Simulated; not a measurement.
Relaxed 32-atom cells of (Si,Ge) in the diamond type, of low symmetry and near-random order, with the end members in the same type and cell. Here −b is the interaction parameter Ω of a regular solution. Left out are ordered and sheared cells and those that changed their type; one cell stands for each fraction.

The numbers are results of PBE (plane waves to 420 eV, PAW), not measurements. Spin–orbit coupling is left out; PBE gaps are too small against experiment.

```
cell     fraction of Ge  mixing enthalpy (meV a mixed site)
-------  --------------  ----------------------------------
Si                    0                                   0
GeSi7            0.1250                                   7
Ge7Si25          0.2188                            withheld
GeSi3            0.2500                                  12
Ge3Si5           0.3750                                  15
GeSi             0.5000                                  18
Ge5Si3           0.6250                                  16
Ge3Si            0.7500                                  13
Ge                    1                                   0
```

Task: Fit y = y0 + (y1 − y0) x − b x (1 − x), with y0 and y1 the end rows to the rows shown by least squares, with x the second column and y the third, and predict the withheld row.

Result: The fit gives b = -68, with a root-mean-square miss of 0.6 on the rows shown. At x = 0.2188 it predicts 12; the run gives 11, a miss of +1.
